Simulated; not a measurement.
Defect migration in rhombohedral GeTe: interstitial Cu, charge state +1. Calculation: PBE, PAW (plane waves to 420 eV).

54-site cell at the relaxed PBE lattice, one k-point at (0.125, 0.250, 0.250), smearing 0.01 eV, spin-restricted, no finite-size correction. Static, classical nuclei. Spin-orbit coupling is left out. The charge state is imposed; whether it is stable for some Fermi level was not computed. Sites that were not tried may lie lower. The start lies 0.081 eV above the lowest site run (PBE).

Barriers: single points on a 2×2×2 k-point mesh shifted by half a step along c at the bands' geometries (they differ from the bands' own by up to 0.07 eV, and are uncertain by about as much).

The step: Cu moves alone to another site. Atoms about the jump, Cartesian Å from the middle of the jump, before and after:

| atom | x0 | y0 | z0 | x1 | y1 | z1 |
|---|---|---|---|---|---|---|
| Cu1 | -0.01 | 0.09 | -0.62 | 0.01 | -0.09 | 0.62 |
| Te2 | -2.18 | 1.10 | 0.59 | -2.22 | 1.21 | 0.55 |
| Te3 | 2.17 | 1.16 | 0.55 | 2.23 | 1.21 | 0.53 |
| Te4 | 0.00 | -2.52 | 0.55 | 0.01 | -2.67 | 0.56 |
| Ge5 | 0.12 | 2.60 | -1.06 | 0.07 | 2.42 | -0.93 |
| Ge6 | -2.22 | -1.37 | -0.94 | -2.10 | -1.32 | -0.92 |
| Ge7 | 2.30 | -1.33 | -0.98 | 2.21 | -1.31 | -0.94 |
| Ge8 | 0.04 | -0.07 | 2.75 | 0.04 | -0.09 | 3.02 |
| Te9 | 0.01 | -0.09 | -3.22 | 0.01 | -0.08 | -3.07 |

**Question.** Predict the transition state.

**Answer.** 
```
atom      x      y      z
----  -----  -----  -----
Cu1    0.00   0.00  -0.07
Te2   -2.24   1.17   0.58
Te3    2.24   1.20   0.54
Te4    0.00  -2.61   0.56
Ge5    0.11   2.52  -0.99
Ge6   -2.20  -1.36  -0.94
Ge7    2.28  -1.34  -0.97
Ge8    0.03  -0.08   2.77
Te9    0.01  -0.08  -3.06
```
It lies 0.047 eV above the start and 0.13 eV above the end. The program found a first-order saddle point.
